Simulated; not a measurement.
Consider Se vacancy in monolayer InSe, neutral cell. Calculation: PBE, PAW (plane waves to 420 eV).

Cell of 36 host sites held at the relaxed PBE lattice; the Γ point alone; Fermi-Dirac width 0.01 eV, spin-restricted; finite-size errors left in. Energies are static. The charge state is imposed; whether it is stable for some Fermi level was not computed. Forms of the defect that were not tried may lie lower.

Barriers: single points on a 2×2×1 k-point mesh through Γ at the bands' geometries (they differ from the bands' own by up to 0.33 eV, and are uncertain by about as much).

The step: one Se atom jumps into the vacancy from a nearby Se site; the atom moves 3.88 Å along (0.95, 0.00, 0.00) of the unit cell; the moving atom starts with neighbours In at 2.68, In at 2.71, In at 2.72 Å and ends with In at 2.68, In at 2.71, In at 2.72 Å.

Problem. What migration barrier of this step does PBE, PAW give?

Solution. 1.39 eV, the same both ways. At the saddle the moving atom has neighbours In at 2.57, 2 In at 2.81 Å. The saddle point's order was not checked, and it lies on a symmetry element of the cell, where a band can be held.
